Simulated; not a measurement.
**Worked example: self-consistent single point of LaTl (Pm-3m, 2 atoms in the cell) in the unnamed code**

Method of the run: PBEsol, PAW files made with PBE (plane waves; the unnamed code).

The input file:

Unnamed-code input:
```yaml
# LaTl
crystal:
  lattice:
    - [3.972380, 0.000000, 0.000000]
    - [0.000000, 3.972380, 0.000000]
    - [0.000000, 0.000000, 3.972380]
  atoms:
    - { symbol: La, position: [0.000000, 0.000000, 0.000000] }
    - { symbol: Tl, position: [0.500000, 0.500000, 0.500000] }
kpoints:
  mp_grid: { grid: [8, 8, 8] }
hamiltonian:
  xc: pbesol
  pseudopotentials: { paw: { folder: ./paw }, kind: paw }
scf:
  occupations: { method: gaussian, width: 0.1 }
output:
  forces: true
  eigenvalues: true
  stress: true
```

Output (repeated stretches shortened):

```
WARN basis.ecutwfc = 420 eV, the default
WARN dft: RAYON_NUM_THREADS=1 ignored (pool sized by the plan → 1); use --threads N
Pseudopotentials: kind: paw
Pseudopotential: La, paw, valence charge 11
Pseudopotential: Tl, paw, valence charge 13
Crystal: 2 atoms, lattice volume = 62.683 Å³
Basis set: ecut = 420 eV, 1237 PW (Γ), exchange–correlation on 54×54×54 points (8 copies of the dense FFT grid, shifted against one another)
Bands: 16, of which v1, the nominal top of the filled ones, is band 12 counted from 1 (11 counted from 0)
Symmetry: 48 space group operations
Space group: Pm-3m (ITA 221), of the structure as read, at distance tolerance 4.0e-5 Å
k-points: 35 of 512
PAW frozen core: La, regenerated for the run's functional, and the local potential with it
PAW frozen core: Tl, regenerated for the run's functional, and the local potential with it
Initial density: superposition of atomic densities (chi_scale 0.1, normalization cell, long waves kept (reshape's long-wave potential 0.00 eV rms))
Initial wavefunctions: pseudopotential atomic-orbital guess
Eigensolver: davidson
Functional: x = pbesol(κ = 0.804, μ = 0.12345679012345678), c = pbesol(β = 0.046)
SCF iter   1: F=—  HF=-17460.629249 eV  |F-HF|=—  |Δ(HF+E_count)|=         —  Δρ=3.69e-2  dr2=1.64e0  ethr=3.10e-3  ⟨swp⟩=4.1  Hψ=2367  notcnv=0
all-band conjugate gradients solve this SCF's bands
preconditioner: auto → Kerker (q_TF=auto, 2.325 Å⁻¹)
SCF iter   2: F=—  HF=-17460.163266 eV  |F-HF|=—  |Δ(HF+E_count)|=   4.66e-1  Δρ=1.66e-2  dr2=3.39e-1  ethr=3.10e-3  ⟨swp⟩=2.7  Hψ=1253  notcnv=0
SCF iter   3: F=—  HF=-17460.054909 eV  |F-HF|=—  |Δ(HF+E_count)|=   1.08e-1  Δρ=4.82e-3  dr2=2.04e-2  ethr=1.41e-3  ⟨swp⟩=2.6  Hψ=1053  notcnv=0
SCF iter   4: F=—  HF=-17460.047759 eV  |F-HF|=—  |Δ(HF+E_count)|=   7.15e-3  Δρ=8.71e-4  dr2=3.63e-4  ethr=8.51e-5  ⟨swp⟩=2.1  Hψ=1102  notcnv=0
SCF iter   5: F=—  HF=-17460.047781 eV  |F-HF|=—  |Δ(HF+E_count)|=   2.20e-5  Δρ=1.84e-4  dr2=2.59e-5  ethr=1.51e-6  ⟨swp⟩=2.1  Hψ=742  notcnv=0
SCF iter   6: F=—  HF=-17460.047772 eV  |F-HF|=—  |Δ(HF+E_count)|=   8.83e-6  Δρ=4.07e-5  dr2=1.19e-6  ethr=1.08e-7  ⟨swp⟩=2.6  Hψ=952  notcnv=0
SCF iter   7: F=—  HF=-17460.047772 eV  |F-HF|=—  |Δ(HF+E_count)|=   1.26e-7  Δρ=1.15e-5  dr2=1.23e-7  ethr=4.17e-10  ⟨swp⟩=6.9  Hψ=3142  notcnv=0
SCF iter   8: F=-17460.047772 eV  HF=-17460.047772 eV  |F-HF|=7.28e-11  |Δ(HF+E_count)|=   1.56e-8  Δρ=2.33e-6  dr2=2.92e-9  ethr=4.17e-10  ⟨swp⟩=5.3  Hψ=2548  notcnv=0
SCF 1 converged in 8 iterations: F = -17460.047772 eV  dr2 = 2.92e-9
SCF converged after 8 iterations
Free energy (F): -17460.047772 eV
Harris-Foulkes:  -17460.047772 eV  (|F-HF|=7.28e-11)
Internal energy: -17460.039573 eV  (E = F + TS)
E sigma→0 (E₀):  -17460.043672 eV
Entropy (-TS):   -0.008200 eV (-4.100 meV/atom)
Fermi energy:    11.312975 eV
--- Per-component energies (eV) ---
  E_band       = -23.519568
  E_kinetic    = 452.539553
  E_local      = -1137.274270  (includes V_loc(G=0)·N_el)
  E_nonlocal   = 404.544894
  E_hartree    = 420.210344
  E_xc         = -325.614902
  E_vxc        = -267.558552  (∫ρ·V_xc dr)
  E_paw        = -15367.625199  (= ΣΔE_a)
  E_vpaw       = -316.190640  (= ΣTr[D̂ρ^β])
  E_aug_tail   = -0.000044  (compensation charges beyond the density's cutoff)
  E_ewald      = -1907.027318
  E_core_change = 0.207369  (= ΣΔE_core)
  E_smearing   = -0.008200  (= −TS)
  E_closure    = 0.000000  (closes the sum)
  Σ components = -17460.047772   (vs F -17460.047772, Δ=0.00e0)
--- Forces (eV/Å), atoms counted from 1 ---
  atom   1  La    -0.00000000     0.00000000    -0.00000000
  atom   2  Tl     0.00000000     0.00000000    -0.00000000
  max |Σ_I F_I| component: 4.98e-29 eV/Å
--- Stress (GPa, compression-positive) ---
       -2.043379      -0.000000       0.000000
       -0.000000      -2.043379       0.000000
        0.000000      -0.000000      -2.043379
  P = ⅓ Tr σ = -2.0434 GPa (-20.434 kbar)
  The stress holds the Pulay correction. Without it, at fixed plane waves, as pw.x and ABINIT print it: P = -2.0536 GPa
--- Band table (eV; the first three rows and the last of 35) ---
  k-point 0: bands = ["-21.6848", "-5.1541", "-5.1541", "-5.1541", "-0.0199", "-0.0199", "0.1119", "0.1119", "0.1119", "3.4003", "11.0570", "11.0570", "12.6364", "12.6364", "12.6364", "12.8866"]
  k-point 1: bands = ["-21.6796", "-5.2406", "-5.1503", "-5.1503", "-0.0161", "0.0113", "0.1136", "0.1136", "0.1136", "3.5974", "10.9871", "11.0876", "12.4587", "12.5853", "12.5853", "12.8682"]
  k-point 2: bands = ["-21.6671", "-5.4400", "-5.1412", "-5.1412", "-0.0069", "0.0861", "0.1177", "0.1178", "0.1178", "4.1329", "10.1344", "11.1671", "12.3650", "12.3650", "12.5181", "12.8181"]
  k-point 34: bands = ["-21.5840", "-5.5453", "-5.5453", "-5.5453", "0.1247", "0.1247", "0.1247", "0.2869", "0.2869", "6.5867", "8.9574", "8.9574", "8.9574", "12.9074", "12.9074", "12.9074"]
```

The run converged in 8 iterations.

The starting cell comes from a database of computed structures (which also holds hypothetical and non-ambient phases and stackings), without a prior relaxation at this level. Spin-orbit coupling is off. The unnamed code's pressure includes its estimate of the finite-basis (Pulay) stress.
